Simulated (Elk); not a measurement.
**Short convergence ladders for Eu (Im-3m, 1 atom in the cell)**

```yaml
crystal:
  lattice:
    - [-2.27855, 2.27855, 2.27855]
    - [2.27855, -2.27855, 2.27855]
    - [2.27855, 2.27855, -2.27855]
  atoms:
    - { symbol: Eu, position: [0.00000, 0.00000, 0.00000], spin: 7.0 }
```
(The spins are starting values, not results.)

Base method: Elk with PBE, all-electron FP-LAPW, Elk's shipped species files, APW+lo basis with extra local orbitals.

Base settings: xctype = 20; spinpol = true; rgkmax = 7.5; stype = 3; swidth = 0.00367493 Ha; ngridk = 6 6 6; reducebf = 0.5; gmaxvr = 16 1/bohr; nxlo = 2; lorbcnd = true.

Core times come from one kind of shared machine, to one figure; runs under 30 s give none.

**The k-point mesh at a smearing width of 0.05 eV**

In this ladder: swidth = 0.00183747 Ha.

Only quantities that move along the ladder and can be compared are tabulated.

| ngridk | free energy less the last step's (meV/atom) | net moment (μB/atom) | core time / last (rough) |
|---|---|---|---|
| 4 4 4 | -9.25 | 7.442 | – |
| 5 5 5 | 1.08 | 7.293 | – |
| 6 6 6 | 0.52 | 7.527 | – |
| 8 8 8 | -0.55 | 7.440 | – |
| 9 9 9 | 1.35 | 7.396 | – |
| 11 11 11 | -0.08 | 7.468 | 0.2 |
| 14 14 14 | 0.88 | 7.475 | 0.4 |
| 16 16 16 | -0.99 | 7.472 | 0.5 |
| 24 24 24 | 0.00 | 7.484 | 1 |

Coarsest ngridk that holds the net moment within 0.05 μB/atom of the last step, with all finer ones: 11 11 11, at about 0.2 of the last step's time; the step before is off by 0.088 μB/atom.

Coarsest ngridk that holds the free energy within 2 meV/atom of the last step, with all finer ones: 5 5 5; the step before is off by 9.3 meV/atom.

**The width of Methfessel-Paxton smearing**

In this ladder: stype = 1; ngridk = 10 10 10.

Narrow widths need finer meshes than wide ones, so the last steps can hold mesh noise.

Only quantities that move along the ladder and can be compared are tabulated; pressure and forces are left out, as mesh noise rules them at narrow widths.

```tsv
swidth	total energy (no entropy term) less the last step's (meV/atom)	net moment (μB/atom)
0.0367493 Ha	47.30	7.710
0.0183747 Ha	-39.16	7.599
0.0110248 Ha	-62.15	7.605
0.00734986 Ha	0.29	7.509
0.00367493 Ha	-0.41	7.511
0.00183747 Ha	0.00	7.514
```

Widest swidth that holds the net moment within 0.02 μB/atom of the last step, with all finer ones: 0.00734986 Ha; the step before is off by 0.091 μB/atom.

Widest swidth that holds the total energy (no entropy term) within 2 meV/atom of the last step, with all finer ones: 0.00734986 Ha; the step before is off by 62 meV/atom.

On the base run: the starting cell has typed, rounded lattice constants, without a prior relaxation at this level. Its lattice was rescaled by up to half a per cent. With one magnetic atom in the cell only a parallel order is possible. With U or open f shells several self-consistent states can exist. The f electrons are in the valence without U or exact exchange, which can misplace them near the Fermi level. Spin-orbit terms, which matter for f shells, are left out. Values depend on the basis (sphere radii, cutoffs, local orbitals), which need not be converged.

Left out of this page: 2 runs of the series outside the window shown, repeating another row's setting, or not comparable.
